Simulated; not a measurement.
Take CsPbBr3 in the cubic perovskite structure (space group Pm-3m, No. 221; a = 6.0028 Å) as the base. Axes: x, y, z lie along the cube axes.

Computed with PBE (PAW; 420 eV plane waves; no spin-orbit coupling).

Strains are applied to the cell and any free atomic positions relax; under biaxial strain the out-of-plane vector relaxes too.

One change was made to it. Results:

```json
[
 {"quantity": "pressure", "base": "0.00 GPa", "after": "2.54 GPa"},
 {"quantity": "energy relative to the base (free energy F)", "base": "0 meV/atom", "after": "+31 meV/atom"}
]
```

**Question.** Which change produced these results?
A) biaxial strain −3.69 %, plane normal [001], relaxed out of plane
B) isotropic strain −3.49 %
C) biaxial strain +0.95 %, plane normal [110], relaxed out of plane

**Answer.** B, isotropic strain −3.49 %. For comparison, the energy relative to the base in the other runs: biaxial strain −3.69 %, plane normal [001], relaxed out of plane gives +20 meV/atom; biaxial strain +0.95 %, plane normal [110], relaxed out of plane gives +0.7 meV/atom.

No phonon test of stability was made. Many cubic perovskites are stable only at high temperature; tilts and polar distortions were not tested. This is not the structure that CsPbBr3 has at room temperature and ambient pressure.
